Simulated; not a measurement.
**Ba, response to strain**

Take Ba in the bcc (W type) structure (space group Im-3m, No. 229; a = 4.882 Å; relaxed with 0.1 eV smearing) as the base. Axes: x, y, z lie along the cube axes.

Strains are applied to the cell and any free atomic positions relax; under biaxial strain the out-of-plane vector relaxes too.

Computed with PBEsol (PAW, no SOC).

Notes on the quantities. pressure: mean of the normal stresses, compression positive.

| variant | ratio −ε⊥/ε∥ | pressure | shortest interatomic distance |
|---|---|---|---|
| base | – | 0.0 GPa | 4.228 Å |
| biaxial strain −3.00 %, plane normal [001], relaxed out of plane | 1.43 | 0.2 GPa | 4.206 Å |
| biaxial strain −2.50 %, plane normal [001], relaxed out of plane | 1.39 | 0.2 GPa | 4.208 Å |
| biaxial strain −2.00 %, plane normal [001], relaxed out of plane | [?] | 0.1 GPa | [?] |
| biaxial strain −1.50 %, plane normal [001], relaxed out of plane | 1.30 | 0.1 GPa | 4.214 Å |
| biaxial strain −1.00 %, plane normal [001], relaxed out of plane | 1.29 | 0.1 GPa | 4.218 Å |
| biaxial strain −0.50 %, plane normal [001], relaxed out of plane | – | 0.0 GPa | 4.223 Å |
| biaxial strain +0.50 %, plane normal [001], relaxed out of plane | – | 0.0 GPa | 4.235 Å |
| biaxial strain +2.00 %, plane normal [001], relaxed out of plane | 1.06 | -0.1 GPa | 4.255 Å |
| biaxial strain +3.00 %, plane normal [001], relaxed out of plane | 1.01 | -0.2 GPa | 4.271 Å |

Question: Fill in the withheld entries from the trend.

Answer: 
- biaxial strain −2.00 %, plane normal [001], relaxed out of plane, ratio −ε⊥/ε∥: 1.35
- biaxial strain −2.00 %, plane normal [001], relaxed out of plane, shortest interatomic distance: 4.211 Å

Stability against distortions was not tested.
